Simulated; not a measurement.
**Se: response to strain**

Start from Se (space group P3_121, No. 152; a = 4.507 Å, c = 4.989 Å; made of chains).

Strains are applied to the cell and any free atomic positions relax.

All numbers come from r2SCAN/PAW, no spin-orbit coupling, earlier PAW set.

```json
[
 {"isotropic strain (%)": "-1.55", "band gap (eV)": "1.40"},
 {"isotropic strain (%)": "-0.33", "band gap (eV)": "1.35"},
 {"isotropic strain (%)": "0", "band gap (eV)": "1.33"},
 {"isotropic strain (%)": "2.86", "band gap (eV)": "?"},
 {"isotropic strain (%)": "4.95", "band gap (eV)": "1.01"}
]
```

Problem. Fit E_g = E₀ + Dε (ε in %) to the rows shown and predict the withheld row.

Solution. Least squares on the printed values gives E₀ = 1.32 eV, D = -61.7 meV per % of strain (largest residual 0.02 eV); this predicts 1.14 eV, and the run gives 1.16 eV, 0.02 higher.

Semilocal Kohn–Sham gaps tend to fall short of experiment. Stability against distortions was not tested. No dispersion term is included, though the crystal is made of layers, chains or molecules, so its spacings can come out too wide.
